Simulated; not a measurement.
Structures of equal composition on the (111) surface of silicon (Si plane on top): (√3x√3)R30° Sb adatom at H3; (√3x√3)R30° Sb adatom at T4. The slabs share one bottom face, and each structure is named by its start. These are constructed structures in small cells; real faces may alloy, dewet or reconstruct in larger ones, and not all known structures of the face are among them. Slabs of about 13 Å with all that they carry, Fermi-Dirac smearing of 0.025 eV. Bottom of the slabs: F caps. Relaxed from the named starts with such symmetry as they have, on meshes of like density; energies extrapolated to zero smearing; no spin-orbit coupling, no U. Spin-polarised runs, if any, are marked in brackets, and their order is one that fits the cell; the others ran without spin. Where a second, spin-polarised start was run, the lower counts.

All values below come from r2SCAN, at the PBE geometry (plane waves to 500 eV, PAW).

Task: Put the candidates in order of energy per 1x1 cell, lowest first, for r2SCAN, at the PBE geometry.

Result: (√3x√3)R30° Sb adatom at T4 (0.000 eV), (√3x√3)R30° Sb adatom at H3 (0.194 eV)
